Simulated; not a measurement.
Cost and result by functional for the adsorption energy of NH2 on the 1x1 (100) surface of monoclinic ZrO2 (cut with top plane 2 O), one in a 1x1 cell, started at the site 'bridge O-O (span 5.2 Å)', in the program (plane waves, PAW). Single points on the PBE structure, on one kind of machine; costs are rough ratios of the slab run's core time (references not counted) to the cheapest single point. r2SCAN's cost holds its higher cutoff (500 against 420 eV). Differences are taken against r2SCAN for comparison alone: no measured value is at hand, so the table doesn't rank accuracy. The points keep PBE's geometry, so the relaxation of a polaron and the settling of charge on one site are left out.

Host crystal: monoclinic ZrO2, with a band gap (PBE, scalar-relativistic without spin-orbit coupling).

Slab: 27 atoms, 9.4 Å thick at the start under the adsorbate (thin: gaps and levels are the slab's own); k 4x4x1, smearing 0.01 eV, dipole-corrected; 12 atoms held, the rest relaxed; no symmetry held; spin-polarised, ending with about 1.0 μB a cell; orders that need a larger cell were not tried, no spin-orbit, no U, no dispersion correction. At the end it is bonded to Zr. In PBE it is, or lies within 0.03 eV of, the lowest of the starts that converged. These notes are the PBE run's. r2SCAN: The program's check for a lower electronic state was not made. Adsorption energies are against NH3(g) − ½ H2(g). A negative adsorption energy means that the adsorbate is more stable on the surface than in its reference.

```csv
functional,relative cost,adsorption energy (eV),less r2SCAN (eV)
RPBE,1,1.52,0.44
r2SCAN,2,1.09,0.00
PBE (the relaxed run's value),–,1.38,0.30
```

The values span 0.44 eV, while the single points' costs differ by a factor of roughly 2. Differences are of unrounded values.

The program is an electronic-structure code.
